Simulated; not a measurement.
We consider tetragonal perovskite PbTiO3, described by PBE+SOC (PAW).

Run with plane-wave cutoff 520 eV, 10×10×8 k mesh (along the axes of the cell as run), Fermi–Dirac smearing 0.01 eV, PAW data made under PBE.

Cell (relaxed at this level):

```xyz
5
Lattice="3.8396 0.0000 0.0000 0.0000 3.8396 0.0000 0.0000 0.0000 4.7962" Properties=species:S:1:pos:R:3 pbc="T T T"
Ti     1.9198     1.9198     2.4677
Pb     0.0000     0.0000    -0.2243
O      1.9198     1.9198     0.7319
O      0.0000     1.9198     3.0064
O      1.9198     0.0000     3.0064
```

Q: Estimate the bulk modulus B0, direct gap at Γ, band gap, smallest direct gap on the k points sampled and pressure derivative B′ of the bulk modulus that the calculation returns.

A: 
* **bulk modulus B0**: 44.1 GPa
* **direct gap at Γ**: 3.14 eV
* **band gap**: 1.95 eV (indirect)
* **smallest direct gap on the k points sampled**: 2.68 eV
* **pressure derivative B′ of the bulk modulus**: 1.5

Note: the cell is over a tenth larger than the published one: the level's own overestimate first of all, though another phase or state, or a fault of the published cell, is possible; the bulk modulus comes from volumes at which shape and atoms were relaxed.

Static lattice: no zero-point or thermal effects.

The result took very roughly 100 core-minutes.
